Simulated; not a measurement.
This concerns the surface energy of the Pb(111) slab, the mean of its two faces. Reaction: 16 Pb (fcc) → cell A.

A: a slab of Pb (fcc, Fm-3m) cut along (111), 16 atoms, hexagonal cell of 3.51 Å (10.6 Å²), symmetry P-3m1, 42.8 Å thick under 16 Å of vacuum, in-plane vectors held at the crystal's; planes from bottom to top: Pb × 16; all atoms within 0.5 Å of the crystal's sites, so no reconstruction; spin state with PBE: run without spin.

Setting: static, neutral cells (PAW) whose structures rest at the PBE+D3(BJ) level. The program runs with its default PAW set. Other levels take these structures. The lattices are those relaxed with PBE+D3(BJ), so at other levels the solids can be strained, which adds to the spread. A dispersion term (D3(BJ), or D4 for r2SCAN) was computed beside these levels and is taken off wherever the name lacks it. The runs are scalar-relativistic, without spin-orbit coupling.

Measured surface energy, not of this face alone: 0.59 J/m² (estimated from liquid surface tension; average face; sources disagree; as tabulated in arXiv:cond-mat/0110236). It is no value for one ideal face, so it sets the scale and ranks no level.

### Question
What do the levels (PBE, LDA, PBEsol, RPBE, r2SCAN) give beside the measured value?

### Answer
```csv
Functional,computed (J/m²),computed less measured
PBE,0.25,-0.34
LDA,0.42,-0.17
PBEsol,0.36,-0.23
RPBE,0.15,-0.44
r2SCAN,0.28,-0.31
```

The levels span 0.27 J/m², from RPBE (0.15) to LDA (0.42).
